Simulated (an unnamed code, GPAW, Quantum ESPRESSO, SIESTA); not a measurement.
**Code comparison for Zr (P1, 4 atoms in the cell)**

Self-consistent single point, at a second geometry (atoms moved at random). First geometry:

```
CELL_PARAMETERS angstrom
      3.22393     0.00000     0.00000
     -1.61197     2.79201     0.00000
      0.00000     0.00000    10.37302
ATOMIC_POSITIONS crystal
  Zr 0.00000 0.00000 0.00000
  Zr 0.00000 0.00000 0.50000
  Zr 0.33333 0.66667 0.25000
  Zr 0.66667 0.33333 0.75000
```

Second geometry:
```yaml
crystal:
  lattice:
    - [3.22393, 0.00000, 0.00000]
    - [-1.61197, 2.79201, 0.00000]
    - [0.00000, 0.00000, 10.37302]
  atoms:
    - { symbol: Zr, position: [0.99130, 0.01598, 0.99894] }
    - { symbol: Zr, position: [0.99838, 0.99892, 0.50127] }
    - { symbol: Zr, position: [0.34540, 0.65515, 0.25073] }
    - { symbol: Zr, position: [0.66492, 0.32994, 0.74906] }
```

Shared settings, as the unnamed code writes them: kpoints.mp_grid.grid = 11 11 3; scf.occupations.method = gaussian; scf.occupations.width = 0.1 eV. Potentials and cutoffs stand in the table.

```tsv
code	model	ΔF from the first geometry (meV/atom)	pressure (GPa)	largest force (eV/Å)	cutoff
unnamed code	PBE, default PAW files	1.1	0.21	0.072	420 eV
Quantum ESPRESSO	PBE, GBRV 1.5 ultrasoft (PBE) pseudopotentials	1.1	0.20	0.072	40 Ry
SIESTA	GGA PBE, numerical atomic orbitals DZP, PseudoDojo PBE standard norm-conserving potentials (rewritten from UPF to PSML)	1.2	-1.65	0.080	grid 400 Ry
GPAW	PBE, GPAW PAW datasets PBE (gpaw-data 1.0.1)	1.1	-0.25	0.071	550 eV
```

Size of the force on each atom (eV/Å): Sizes of forces hide their directions.

```json
[
 {"code": "unnamed code", "Zr1": "0.068", "Zr2": "0.072", "Zr3": "0.051", "Zr4": "0.061"},
 {"code": "Quantum ESPRESSO", "Zr1": "0.069", "Zr2": "0.072", "Zr3": "0.051", "Zr4": "0.061"},
 {"code": "SIESTA", "Zr1": "0.078", "Zr2": "0.080", "Zr3": "0.057", "Zr4": "0.067"},
 {"code": "GPAW", "Zr1": "0.069", "Zr2": "0.071", "Zr3": "0.052", "Zr4": "0.061"}
]
```

The spread over the programs that give each value: ΔF from the first geometry within 0.1 meV/atom; pressure within 1.86 GPa; largest force within 0.009 eV/Å.

SIESTA uses small atom-centred bases, whose incompleteness enters pressures, forces and empty levels differently from a plane-wave cutoff. The unnamed code's pressure is given at a fixed set of plane waves, as the other plane-wave codes print theirs. In the pressure, SIESTA (by 1.85) lies more than 1 GPa from the median of the plane-wave programs.

The starting cell was generated: these elements placed on a structure prototype, without a prior relaxation; it need not be a known phase or ordering of this composition. Its lattice was rescaled by a random factor within 2.5 % of one. For this run, on top of that: atoms moved at random.

Keys are those of the unnamed code.
